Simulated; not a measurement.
Given:

```
Li
1.0
    0.00000     2.16183     2.16183
    2.16183     0.00000     2.16183
    2.16183     2.16183     0.00000
Li
1
Direct
  0.00000   0.00000   0.00000
```

The numbers are results of PBEsol, rigid bands (plane waves, PAW, scalar-relativistic), not measurements. Cell: cell and atoms relaxed with PBEsol.

Task: For narrow interconnects the product ρ₀λ of bulk resistivity and mean free path ranks metals, the lower the better. What is it here?

Result: 9.4 ×10⁻¹⁶ Ω·m².

Task: And the Drude plasma energy and the root-mean-square Fermi velocity at 300 K?

Result: 6.6 eV; 8.1e5 m/s.

A metal at this level (no band gap); rigid bands, thermally averaged at 300 K, both spins. Spin-orbit coupling is left out. τ is one relaxation time for all states; the product of resistivity and mean free path takes one path for all states instead.

Li (Fm-3m) is not the form stable at room temperature and pressure; it is a metastable, high-pressure, high- or low-temperature or hypothetical form.
